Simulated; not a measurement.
## BeS, response to strain

The parent structure is BeS in the zinc blende structure (space group F-43m, No. 216; a = 4.8381 Å). Axes: x, y, z lie along the cube axes.

Strains are applied to the cell and any free atomic positions relax; under biaxial strain the out-of-plane vector relaxes too.

Computed with PBEsol (PAW; 420 eV plane waves; no spin-orbit coupling).

Notes on the quantities. energy relative to the base: free energy F.

| biaxial strain, plane normal [111], relaxed out of plane (%) | energy relative to the base (meV/atom) |
|---|---|
| 0 | 0.0 |
| 0.42 | 0.4 |
| 0.83 | 1.4 |
| 1.25 | 3.1 |
| 1.67 | ? |
| 2.08 | 8.5 |
| 2.5 | 12.2 |

### Question
Fit ΔE = Aε² + Bε³ (ε in %) to the rows shown and predict the withheld row.

### Answer
Least squares on the printed values gives A = 2.04 and B = -0.034 meV/atom (largest residual 0.0 meV/atom); this predicts 5.5 meV/atom, and the run gives 5.5 meV/atom, in agreement.

No phonon test of stability was made.
